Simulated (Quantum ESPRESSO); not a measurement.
Worked example: self-consistent single point of a (001) slab of Zn (cut from a parent of space group no. 194; 6 atoms in the cell) in Quantum ESPRESSO.

Method: PBE, PSlibrary PAW (PBE) pseudopotentials (plane waves; Quantum ESPRESSO).

```xyz
6
Lattice="2.6371 0.0000 0.0000 -1.3186 2.2838 0.0000 0.0000 0.0000 28.1829" Properties=species:S:1:pos:R:3 pbc="T T T"
Zn     0.0000     1.5225     8.0000
Zn     1.3186     0.7613    10.4366
Zn     0.0000     1.5225    12.8732
Zn     1.3186     0.7613    15.3097
Zn     0.0000     1.5225    17.7463
Zn     1.3186     0.7613    20.1829
```

Reference input (self-consistent single point, DFT, PBE, plane waves, PSlibrary PAW (PBE) pseudopotentials): ecutwfc = 50 Ry; ecutrho = 300 Ry; occupations = smearing; smearing = marzari-vanderbilt; degauss = 0.0099958 Ry; mixing_mode = local-TF; potentials = {Zn: Zn.pbe-dn-kjpaw_psl.1.0.0.UPF}; K_POINTS = automatic 8 8 1 0 0 0; conv_thr = 1e-10 Ry; mixing_beta = 0.4. This run's input differs from it in these lines:

```diff
@@ -18,3 +18,3 @@
    smearing = 'marzari-vanderbilt'
-   degauss = 0.0099958
+   degauss = 0.0147
 /
```

Log, with long lists cut:

```
     Self-consistent Calculation

     iteration #  1     ecut=    50.00 Ry     beta= 0.40

     Threshold (ethr) on eigenvalues was too large:
     Diagonalizing with lowered threshold

     negative rho (up, down):  4.279E-05 0.000E+00

     total energy              =   -1462.30426873 Ry
     estimated scf accuracy    <       0.13937749 Ry

     iteration #  2     ecut=    50.00 Ry     beta= 0.40

     negative rho (up, down):  2.509E-07 0.000E+00

     total energy              =   -1462.29692383 Ry
     estimated scf accuracy    <       0.09027361 Ry

     iteration #  3     ecut=    50.00 Ry     beta= 0.40

     negative rho (up, down):  7.139E-08 0.000E+00

     total energy              =   -1462.29599476 Ry
     estimated scf accuracy    <       0.02383629 Ry

   [... 13 blocks of this kind left out ...]

     iteration # 17     ecut=    50.00 Ry     beta= 0.40

     negative rho (up, down):  5.267E-04 0.000E+00

     total energy              =   -1462.29661400 Ry
     estimated scf accuracy    <          1.0E-10 Ry

     iteration # 18     ecut=    50.00 Ry     beta= 0.40

     negative rho (up, down):  5.281E-04 0.000E+00
     End of self-consistent calculation

     the Fermi energy is     3.9743 ev

!    total energy              =   -1462.29661399 Ry
     estimated scf accuracy    <          4.6E-11 Ry
     smearing contrib. (-TS)   =      -0.00001907 Ry
     internal energy E=F+TS    =   -1462.29659492 Ry

     convergence has been achieved in  18 iterations

     negative rho (up, down):  5.281E-04 0.000E+00

     Forces acting on atoms (cartesian axes, Ry/au):

     atom    1 type  1   force =     0.00000000    0.00000000   -0.00418267
     atom    2 type  1   force =     0.00000000    0.00000000    0.01006164
     atom    3 type  1   force =    -0.00000000    0.00000000   -0.00264447
     atom    4 type  1   force =    -0.00000000   -0.00000000    0.00264447
     atom    5 type  1   force =     0.00000000   -0.00000000   -0.01006164
   [... lines left out ...]
     Total force =     0.015857     Total SCF correction =     0.000022
   [... lines left out ...]

     negative rho (up, down):  5.281E-04 0.000E+00
          total   stress  (Ry/bohr**3)                   (kbar)     P=       -7.79
  -0.00003050  -0.00000000   0.00000000           -4.49       -0.00        0.00
  -0.00000000  -0.00003050   0.00000000           -0.00       -4.49        0.00
   0.00000000   0.00000000  -0.00009787            0.00        0.00      -14.40

   JOB DONE.
```

The run converged in 18 iterations. Against the reference run the free energy is nearly the same (within 1 meV/atom) and the largest force goes from 0.270 to 0.259 eV/Å.

The starting cell comes from a database of computed structures (which also holds hypothetical and non-ambient phases and stackings), without a prior relaxation at this level. The slab is cut from that crystal, and its faces are unrelaxed. Its lattice was rescaled in the plane by a random factor within 2.5 % of one.

Cost on one core of a shared machine: roughly 3 min.
